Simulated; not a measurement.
Start from Ni in the fcc (Cu type) structure (space group Fm-3m, No. 225; a = 3.463 Å; ferromagnetic).

Structures relaxed with DFT with PBEsol, PAW potentials and a 420 eV plane-wave cutoff, no spin-orbit coupling.

Base:

Simulated powder pattern, Cu Kα1, λ = 1.54056 Å (kinematic, ideal powder, no thermal factors, no anomalous dispersion; the 8 strongest lines at most, above 2 %, up to 2θ = 90°):

```tsv
2θ (°)	I/Imax (%)	hkl
45.32	100	(111)
52.83	46	(200)
77.98	26	(220)
```

Now apply this change: every Ni is replaced by Fe, then cell and atoms are relaxed.

Question: How do the reflections move or split?

Answer: 
Simulated powder pattern, Cu Kα1, λ = 1.54056 Å (kinematic, ideal powder, no thermal factors, no anomalous dispersion; the 8 strongest lines at most, above 2 %, up to 2θ = 90°):

```tsv
2θ (°)	I/Imax (%)	hkl
46.13	100	(111)
53.80	46	(200)
79.56	26	(220)
```

The indices refer to each structure's own conventional cell; one index is shown for lines that coincide.

Other magnetic orders, which the real material may have, were not ruled out. No phonon test of stability was made. Starting moments died away, wholly or in part, for Ni → Fe; another magnetic solution may exist. Spin-polarised in the final run: base; the other runs are not. This is not the structure that Fe has at room temperature and ambient pressure.
